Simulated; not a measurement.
Consider a 32-atom cell of (Al,Ga)N started in the zinc blende structure, site fractions Al 0.625, Ga 0.375, short-range order -0.02 in the first shell of the mixed sites (0 is random, a negative value favours unlike neighbours), space group Cm at the end. Its start:

```yaml
crystal:
  lattice:
    - [-4.45546, 4.45546, 4.45547]
    - [4.45545, -4.45546, 4.45546]
    - [4.45547, 4.45547, -4.45547]
  atoms:
    - { symbol: Al, position: [0.00128, 0.25023, 0.75019] }
    - { symbol: Al, position: [0.00330, 0.50105, 0.50105] }
    - { symbol: Al, position: [0.99872, 0.74895, 0.24891] }
    - { symbol: Al, position: [0.25011, 0.99903, 0.75112] }
    - { symbol: Al, position: [0.99670, 0.99774, 0.99775] }
    - { symbol: Ga, position: [0.24841, 0.24989, 0.50137] }
    - { symbol: Ga, position: [0.24716, 0.49986, 0.24729] }
    - { symbol: Al, position: [0.50000, 0.75225, 0.75376] }
    - { symbol: Al, position: [0.24911, 0.74886, 0.99779] }
    - { symbol: Ga, position: [0.50000, 0.00122, 0.50023] }
    - { symbol: Ga, position: [0.50000, 0.24841, 0.24699] }
    - { symbol: Ga, position: [0.75159, 0.50148, 0.75295] }
    - { symbol: Al, position: [0.50000, 0.50030, 0.00094] }
    - { symbol: Ga, position: [0.75284, 0.75269, 0.50013] }
    - { symbol: Al, position: [0.75089, 0.99975, 0.24867] }
    - { symbol: Al, position: [0.74989, 0.24892, 0.00101] }
    - { symbol: N, position: [0.25007, 0.50045, 0.99359] }
    - { symbol: N, position: [0.24970, 0.75024, 0.75000] }
    - { symbol: N, position: [0.24297, 0.99335, 0.50028] }
    - { symbol: N, position: [0.50000, 0.24997, 0.99236] }
    - { symbol: N, position: [0.24370, 0.24378, 0.24402] }
    - { symbol: N, position: [0.50000, 0.50629, 0.75580] }
    - { symbol: N, position: [0.50000, 0.74876, 0.50644] }
    - { symbol: N, position: [0.75030, 0.00054, 0.00031] }
    - { symbol: N, position: [0.50000, 0.99259, 0.24314] }
    - { symbol: N, position: [0.75703, 0.25038, 0.75732] }
    - { symbol: N, position: [0.75630, 0.50007, 0.50032] }
    - { symbol: N, position: [0.00759, 0.75688, 0.00705] }
    - { symbol: N, position: [0.74993, 0.75037, 0.24352] }
    - { symbol: N, position: [0.00711, 0.00676, 0.75668] }
    - { symbol: N, position: [0.99241, 0.24929, 0.49945] }
    - { symbol: N, position: [0.99289, 0.49965, 0.24958] }
```

The mixing enthalpy is taken against the end members in the zinc blende type (which need not be the stable form of AlN and GaN), relaxed in the same cell and mesh.

Computed with PBE (plane waves to 420 eV, PAW). Scalar-relativistic, without spin–orbit coupling; PBE gaps are too small against experiment. Its k-point mesh 3×3×3, Fermi–Dirac width 0.01 eV.

```json
[
 {"end member": "AlN", "weight": "0.625", "volume per atom (Å³)": "10.67", "PBE gap (eV)": "3.31"},
 {"end member": "GaN", "weight": "0.375", "volume per atom (Å³)": "11.77", "PBE gap (eV)": "1.54"}
]
```

**Question.** Predict the alloy's volume, bond lengths, mixing enthalpy and gap.

**Answer.** 
- volume per atom: 11.07 Å³
- Al–N bonds: 1.909 Å on average, from 1.894 to 1.919 (40)
- Ga–N bonds: 1.967 Å on average, from 1.958 to 1.975 (24)
- mixing enthalpy per site of the mixed sublattice: 4 meV
- departure of the mean lattice parameter from Vegard's line: under 0.15 %, inside the noise of the relaxations
- PBE gap over the mesh and listed points off it: 2.91 eV
